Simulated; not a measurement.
A periodic model of amorphous Hf$_{18}$O$_{39}$Gd$_{2}$:

```
Gd2Hf18O39
1.0
    8.89459     0.11180    -0.12010
    0.11180     9.45869     0.14942
   -0.12010     0.14942     9.20135
Hf O Gd
18 39 2
Direct
  0.66777   0.26136   0.93769
  0.68199   0.79925   0.40811
  0.03545   0.04953   0.45297
  0.43946   0.58048   0.32543
  0.17066   0.40874   0.47997
  0.48385   0.86331   0.84308
  0.95678   0.45598   0.85570
  0.72893   0.16520   0.28355
  0.83525   0.53382   0.21663
  0.50695   0.50922   0.72509
  0.15468   0.74116   0.02774
  0.81847   0.88636   0.04045
  0.88201   0.76692   0.68338
  0.04131   0.15414   0.02641
  0.32885   0.35870   0.09898
  0.79186   0.42505   0.54138
  0.33037   0.17284   0.71504
  0.28365   0.80759   0.54325
  0.79748   0.10961   0.05344
  0.71317   0.37904   0.32679
  0.19056   0.14569   0.85906
  0.84838   0.92951   0.48911
  0.25583   0.60926   0.46398
  0.18194   0.19156   0.53714
  0.01014   0.43912   0.63873
  0.54670   0.21943   0.13445
  0.38527   0.69519   0.74458
  0.65452   0.77725   0.95176
  0.64706   0.31835   0.70002
  0.64595   0.82352   0.63357
  0.53750   0.09245   0.84397
  0.00291   0.43862   0.33756
  0.08291   0.85303   0.61331
  0.94719   0.70846   0.13436
  0.11539   0.38524   0.00832
  0.04311   0.66785   0.85365
  0.34602   0.38320   0.32049
  0.69304   0.92963   0.22238
  0.77079   0.56142   0.74379
  0.85352   0.20647   0.50585
  0.96699   0.12659   0.25929
  0.20951   0.94168   0.36949
  0.33781   0.38657   0.66020
  0.45033   0.79576   0.37990
  0.63960   0.64555   0.24319
  0.05090   0.93690   0.03266
  0.30161   0.59127   0.12887
  0.89415   0.25108   0.85200
  0.56714   0.53589   0.51552
  0.47638   0.40335   0.92769
  0.57387   0.08386   0.41695
  0.37809   0.97036   0.65450
  0.79648   0.43467   0.02931
  0.83927   0.64291   0.46595
  0.24297   0.16838   0.14429
  0.34470   0.86605   0.01193
  0.84817   0.93068   0.81041
  0.70088   0.07236   0.63822
  0.40775   0.00550   0.22747
```

Methods: PBE, scalar-relativistic without spin-orbit coupling; r2SCAN, scalar-relativistic without spin-orbit coupling; HSE06, scalar-relativistic without spin-orbit coupling. Neutral PBE cell, which sets geometry, pressure and energy: sampling: a 2×2×2 Γ-centred mesh; Fermi-Dirac width 0.01 eV; collinear spin, started from moments on atoms; no Hubbard U, moments started parallel, and no other order was tried. In the spin-polarised cell the level spacing at the Fermi energy can part levels of unlike spin. Exact exchange is cut at the faces of this 9 Å cell, which leaves hybrid gaps a finite-size error.

Preparation: random packing, a CHGNet melt and quench, and a DFT relaxation. O atoms were pushed apart under 1.9 Å during the dynamics, to hinder bonds among them. The hot cell started wider than the set density and was brought back towards it in steps. It is the lowest in DFT energy of 3 quenches. It is a model cell: composition and starting density were chosen by hand, and all elements were melted together. No dispersion term was used. Its density started from a set value of 8.91 and ended at 8.91 g/cm³. Cooling (nominally 300 K/ps over its main leg) ran many orders faster than in experiment, which tends to leave more defects and strain. A cell of this size samples the disorder only roughly. The volume was held where the preparation left it and the shape relaxed.

### Question
Give the pressure, the energy against reference phases and the spacing of the highest filled and lowest empty levels.

### Answer

The pressure on a 2×2×2 Γ-centred mesh is 0.85 GPa. The largest force and stress component on that mesh (the relaxation ran on the zone centre alone) comes out as 0.11 eV/Å and 0.9 GPa and the energy relative to HfO2 (P2_1/c) + O2 gas + hcp Gd, ferromagnetic (lowest mix at this level among the phases computed, which hold no Gd oxide, so the energy includes the oxidation of Gd metal and its sign doesn't show that the glass is stable) is -0.117 eV/atom. The level spacing at the Fermi energy on a 2×2×2 Γ-centred mesh (PBE) is 2.84 eV and the level spacing at the Fermi energy at the zone centre (PBE) comes out as 2.84 eV. The level spacing at the Fermi energy at the zone centre (r2SCAN) is 4.12 eV, the level spacing at the Fermi energy at the zone centre (HSE06) comes out as 5.29 eV and the distance between the nearest levels spread over more than a fifth of the atoms or a third of the atoms of their main element (six at least) (PBE, zone centre) comes out as 3.88 eV. The net moment is 14.00 μB.

### Question
At PBE and the zone centre, how localised are the states just below and above the Fermi level (participation number: the atoms over which a state spreads)?

### Answer
The highest filled state is spread over 4.6 atoms' worth, largest on O57, with weights by element (charge in smoothed Voronoi cells) O 0.94, Hf 0.04, Gd 0.03. The lowest empty state is spread over 1.1 atoms' worth, largest on Gd59, with weights by element (charge in smoothed Voronoi cells) Gd 0.97, O 0.02, Hf 0.01.

At PBE the levels at both edges of the gap are localised: the highest filled one is an O band-tail state, the lowest empty one an atom-like 4f level of Gd, not a defect of the network. PBE without a Hubbard U tends to place such empty 4f levels too low. The nearest spread-out levels lie 3.9 eV apart at the zone centre.

Neighbours within Hf-Hf 3.34 Å, Hf-O 2.60 Å, Hf-Gd 3.83 Å, O-O 1.58 Å, O-Gd 2.88 Å, Gd-Gd 4.31 Å count as bonded. Two cations that share two anions don't count as bonded, nor two that share one unless they lie closer than Hf-Hf 3.25 Å, Hf-Gd 3.72 Å, Gd-Gd 4.19 Å.

Added carriers, by the program with PBE, scalar-relativistic without spin-orbit coupling on the zone centre alone. Charged cells keep the cell fixed and stand in a uniform background, with no image correction, at a width of 0.01 eV; where the count is odd the moment is locked at 1 μB, unless the neutral cell bore moments. Each starts from the undistorted neutral geometry alone. PBE's self-interaction favours spread-out carriers, so it can miss traps that a hybrid finds.

### Question
What happens at PBE when the cell takes an extra electron and the atoms relax?

### Answer
Relaxation lowers the charged cell by 0.24 eV. The largest moves are O47 0.14 Å, O37 0.13 Å, O32 0.13 Å, Hf4 0.13 Å. Bonds formed: Hf16-O32. Which level holds the electron isn't told: the lowest empty one before relaxation is a Gd 4f level, which PBE without a Hubbard U tends to place too low, so this relaxation alone doesn't show an electron trap of the oxide network. Made neutral again at that geometry, the cell lies +0.54 eV from the neutral start.

### Question
What happens at PBE when the cell takes a hole and the atoms relax?

### Answer
Relaxation lowers the charged cell by 0.24 eV. The largest moves are O57 0.14 Å, Hf13 0.14 Å, O46 0.11 Å, Hf12 0.10 Å. The neutral cell had unpaired spins already, so no single level is told as the carrier's. No bond crosses its cut-off with a change of over 0.15 Å (metal-metal contacts aside). Made neutral again at that geometry, the cell lies +0.61 eV from the neutral start.
